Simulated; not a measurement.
Worked example: self-consistent single point of a defect of Sn (1 atoms in the cell) in the unnamed code.

Level of theory: LDA (PW92), default PAW files made with PBE (plane waves; the unnamed code).

The change in words: 2 x 1 x 1 supercell, one Sn atom taken out, nothing relaxed; kpoints.mp_grid.grid: 13 13 13 → 7 13 13. Reference geometry:
```
Sn
1.0
   -1.69629     1.96052     2.11419
    1.69629    -1.96052     2.11419
    1.69629     1.96052    -2.11419
Sn
1
Direct
  0.00000   0.00000   0.00000
```

Reference input (self-consistent single point, DFT, LDA (PW92), plane waves, default PAW files made with PBE): basis.ecutwfc = 420 eV; kpoints.mp_grid.grid = 13 13 13; hamiltonian.xc = lda; hamiltonian.pseudopotentials = {kind: paw} (the program's default PAW files); scf.occupations.method = fermi_dirac; scf.occupations.width = 0.1 eV. This run's input differs from it in these lines:

Unnamed-code input:
```diff
@@ -2,3 +2,3 @@
   lattice:
-    - [-1.69629400, 1.96052400, 2.11419400]
+    - [-3.39258800, 3.92104800, 4.22838800]
     - [1.69629400, -1.96052400, 2.11419400]
@@ -6,3 +6,3 @@
   atoms:
-    - { symbol: Sn, position: [0.00000000, 0.00000000, 0.00000000] }
+    - { symbol: Sn, position: [0.50000000, 0.00000000, 0.00000000] }
 basis:
@@ -10,3 +10,3 @@
 kpoints:
-  mp_grid: { grid: [13, 13, 13] }
+  mp_grid: { grid: [7, 13, 13] }
 hamiltonian:
```

Log, with long lists cut:

```
SCF iter   1: F=—  HF=-5878.698744 eV  |F-HF|=—  |Δ(HF+E_count)|=         —  Δρ=4.46e-3  dr2=5.72e-3  ethr=1.77e-3  ⟨swp⟩=5.5  Hψ=41223  notcnv=0
all-band conjugate gradients solve this SCF's bands
preconditioner: auto → LDOS
SCF iter   2: F=—  HF=-5878.697154 eV  |F-HF|=—  |Δ(HF+E_count)|=   1.59e-3  Δρ=1.02e-3  dr2=5.71e-4  ethr=4.09e-5  ⟨swp⟩=2.7  Hψ=15304  notcnv=0
SCF iter   3: F=—  HF=-5878.696975 eV  |F-HF|=—  |Δ(HF+E_count)|=   1.79e-4  Δρ=5.78e-4  dr2=1.16e-4  ethr=4.08e-6  ⟨swp⟩=2.0  Hψ=10684  notcnv=0
SCF iter   4: F=—  HF=-5878.696925 eV  |F-HF|=—  |Δ(HF+E_count)|=   5.08e-5  Δρ=1.88e-4  dr2=1.08e-5  ethr=8.29e-7  ⟨swp⟩=2.1  Hψ=9595  notcnv=0
SCF iter   5: F=—  HF=-5878.696921 eV  |F-HF|=—  |Δ(HF+E_count)|=   3.12e-6  Δρ=4.50e-5  dr2=6.94e-7  ethr=7.73e-8  ⟨swp⟩=2.3  Hψ=10066  notcnv=0
SCF iter   6: F=-5878.696921 eV  HF=-5878.696921 eV  |F-HF|=3.30e-9  |Δ(HF+E_count)|=   1.50e-7  Δρ=5.96e-6  dr2=1.81e-8  ethr=7.14e-10  ⟨swp⟩=5.9  Hψ=32239  notcnv=0
SCF 1 converged in 6 iterations: F = -5878.696921 eV  dr2 = 1.81e-8
Free energy (F): -5878.696921 eV
Internal energy: -5878.667775 eV  (E = F + TS)
E sigma→0 (E₀):  -5878.682348 eV
Entropy (-TS):   -0.029146 eV (-29.146 meV/atom)
Fermi energy:    2.885761 eV
--- Forces (eV/Å), atoms counted from 1 ---
  atom   1  Sn     0.00000000     0.00000000     0.00000000
--- Stress (GPa, compression-positive) ---
       -6.265546       0.000589      -0.000071
        0.000589      -3.243763       2.854572
       -0.000071       2.854572      -3.678268
  P = ⅓ Tr σ = -4.3959 GPa (-43.959 kbar)
  The stress holds the Pulay correction. Without it, at fixed plane waves, as pw.x and ABINIT print it: P = -4.4058 GPa
```

The run converged in 6 iterations. Against the reference run the free energy goes up by 769 meV/atom. The supercell has only two sites, so every second site of the crystal is empty: this is no isolated vacancy, and the rise is not a converged vacancy formation energy.

The reference crystal is a body-centred orthorhombic cell (Immm) with one atom, neither grey nor white tin. The starting cell comes from a database of computed structures (which also holds hypothetical and non-ambient phases and stackings), without a prior relaxation at this level. Its lattice was rescaled by up to half a per cent.

The mesh has a lower symmetry than the crystal, so small forces and shears that the space group forbids can appear.
